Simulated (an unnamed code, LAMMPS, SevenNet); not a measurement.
How well does each level of theory give the bulk modulus B0 of spinel MgAl₂O₄?

Reference value: 195 GPa (measured, 300 K, copied from a table, unchecked, no zero-point or thermal correction; as tabulated in BurnMan's mineral tables).

```json
[
 {"level (code)": "ionic model binks1994 (shell model, LAMMPS)", "value (GPa)": "282", "cell (Å³/atom)": "9.62", "difference (%)": "+45"},
 {"level (code)": "ionic model matsui1994 (rigid ions, LAMMPS)", "value (GPa)": "215", "cell (Å³/atom)": "9.20", "difference (%)": "+10.3"},
 {"level (code)": "ionic model pedone2006 (rigid ions, LAMMPS)", "value (GPa)": "210", "cell (Å³/atom)": "9.39", "difference (%)": "+7.7"},
 {"level (code)": "SevenNet-l3i5 (SevenNet)", "value (GPa)": "182", "cell (Å³/atom)": "9.74", "difference (%)": "-6.7"},
 {"level (code)": "LDA (unnamed code)", "value (GPa)": "203", "cell (Å³/atom)": "9.22", "difference (%)": "+4.1"},
 {"level (code)": "PBE (unnamed code)", "value (GPa)": "181", "cell (Å³/atom)": "9.73", "difference (%)": "-7.2"},
 {"level (code)": "PBEsol (unnamed code)", "value (GPa)": "190", "cell (Å³/atom)": "9.51", "difference (%)": "-2.6"},
 {"level (code)": "r²SCAN (unnamed code)", "value (GPa)": "201", "cell (Å³/atom)": "9.43", "difference (%)": "+3.1"}
]
```

Leaving aside ionic model binks1994, ionic model matsui1994, ionic model pedone2006, which can be fitted to such values or carry a doubt: The reference is not for a static lattice or low temperature, so close values are not ranked against it.

The measured value isn't corrected to a static lattice, so vibrations enter the comparison. A static lattice is as a rule stiffer than a warm one, by over a tenth in soft solids.  Each level is taken at its own relaxed cell. Cutoffs differ between the levels. The unnamed code's density-functional and Hartree–Fock values are scalar-relativistic unless marked +SOC, with PAW data made under PBE.

Empirical potentials (ionic model binks1994, ionic model matsui1994, ionic model pedone2006) are fitted to chosen data, which need not cover the solid at hand: agreement can be built in, and what lay outside the fit can be far off. Machine-learned potentials (SevenNet-l3i5) are trained on DFT data, which may include these solids.

Differences are worked out from the printed values.

The unnamed code is a program for electronic structure.
